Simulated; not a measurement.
An input (r2SCAN+rVV10, scalar-relativistic without spin-orbit coupling):

Input:
```yaml
crystal:
  lattice:
    - [3.4888239362, 0, 0]
    - [-1.7444119681, 3.0214101581, 0]
    - [0, 0, 23.878926169]
  atoms:
    - { symbol: Ti, position: [0, 0, 0.0030883531] }
    - { symbol: Ti, position: [0, 0, 0.7458607905] }
    - { symbol: Ti, position: [0, 0, 0.4984295373] }
    - { symbol: Ti, position: [0, 0, 0.2489925698] }
    - { symbol: Se, position: [0.6666666667, 0.3333333333, 0.9384229418] }
    - { symbol: Se, position: [0.6666666667, 0.3333333333, 0.6812913593] }
    - { symbol: S, position: [0.6666666667, 0.3333333333, 0.4408745241] }
    - { symbol: S, position: [0.6666666667, 0.3333333333, 0.1932407863] }
    - { symbol: Se, position: [0.3333333333, 0.6666666667, 0.8106306081] }
    - { symbol: S, position: [0.3333333333, 0.6666666667, 0.5561435353] }
    - { symbol: Se, position: [0.3333333333, 0.6666666667, 0.3152661807] }
    - { symbol: Se, position: [0.3333333333, 0.6666666667, 0.0677588136] }
basis: { ecutwfc: 500, ecutrho_ratio: 4, xc_grid: 4, fft_grid_basis: typed }
kpoints: { mp_grid: { grid: [15, 15, 2] } }
hamiltonian:
  xc: r2scan
  dispersion: rvv10
  pseudopotentials: { kind: paw }
scf: { occupations: { method: fermi_dirac, width: 0.05 }, convergence: { dr2_threshold: 0.0000000012 } }
output: { forces: true, stress: true }
checkpoint: { write: state.ck, write_every: 1000 }
```

**Question.** Which symmetry and how many k-points will the program report, and about how many plane waves at Γ?

**Answer.** Space group P3m1 (ITA 156) with 6 operations, k-points 54 of 450, and 6399 plane waves at Γ.

These are small ordered cells, not random alloys; other orderings at the same x differ. Stability against distortions was not tested. The final runs are not spin-polarised. The cell was made from TiS2 by this change: x(Se) = 0.625, 12 atoms, P3m1.
